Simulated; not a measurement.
The reference is KMgF$_{3}$ in the cubic perovskite structure (space group Pm-3m, No. 221).

```xyz
5
Lattice="4.0541 0.0000 0.0000 0.0000 4.0541 0.0000 0.0000 0.0000 4.0541" Properties=species:S:1:pos:R:3 pbc="T T T"
K      0.0000     0.0000     0.0000
Mg     2.0271     2.0271     2.0271
F      2.0271     0.0000     2.0271
F      0.0000     2.0271     2.0271
F      2.0271     2.0271     0.0000
```

Cartesian axes are those of the cell as printed.

Level of theory: plane-wave PAW DFT at the PBE level (unnamed code 420 eV), no SOC.

Base values:

Smallest direct gap: 7.28 eV
Pressure: 0.01 GPa

Now apply this change: uniaxial strain ε_zz = +0.60 %, all other strain components held at zero, atoms relaxed at fixed cell.

Question: Estimate the effect on the smallest direct gap.

Answer: The smallest direct gap drops by 0.04 eV, from 7.28 eV to 7.24 eV.

Question: Predict the new energy relative to the base.

Answer: The energy is nearly the same.

Question: Predict the new pressure.

Answer: The pressure (mean of the normal stresses, compression positive) falls by 0.39 GPa, from 0.01 GPa to -0.38 GPa.

No phonon test of stability was made.
